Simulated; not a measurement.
## Cs2MnCl6: Cs → Na

The reference is Cs$_{2}$MnCl$_{6}$ (space group Fm-3m, No. 225; a = 10.121 Å; ferromagnetic; a cell from a computed database, its experimental status unchecked).

The change: full substitution Cs → Na; the structure is relaxed again.

The values are results of PBEsol (PAW; 420 eV plane waves; no SOC), not measurements. Settings: 6×6×6 k-points, 0.05 eV Fermi–Dirac smearing.

| quantity | base | changed | shift |
|---|---|---|---|
| volume per atom | 28.80 Å³ | 22.68 Å³ | -6.12 Å³ |
| density | 3.42 g/cm³ | 2.55 g/cm³ | -0.87 g/cm³ |
| lattice parameter a | 1012.1 pm | 934.7 pm | -77.4 pm |
| space group | Fm-3m (No. 225) | Fm-3m (No. 225) | – |
| shortest interatomic distance | 226.3 pm | 224.7 pm | -1.6 pm |
| band gap | 1.46 eV | 1.03 eV | -0.43 eV |
| gap character | indirect, Γ → X | indirect, Γ → X | – |
| smallest direct gap | 1.48 eV | 1.04 eV | -0.44 eV |
| width of the top valence band | 0.26 eV | 0.48 eV | +0.22 eV |
| magnetic state | ferromagnetic | ferromagnetic | – |

Cost of the whole job for the changed cell (relaxation, final SCF and bands): around 5 core-minutes (rough).

No phonon test of stability was made. As relaxed here, Na2MnCl6 is a hypothetical phase, not in the database extracts checked. No Hubbard U is applied and the magnetic state is the run's own (Na2MnCl6 ferromagnetic; Cs2MnCl6 ferromagnetic); other magnetic orders, which need larger cells, were not tried and can change the gap. A gap here joins edges of opposite spin (a spin-flip gap).
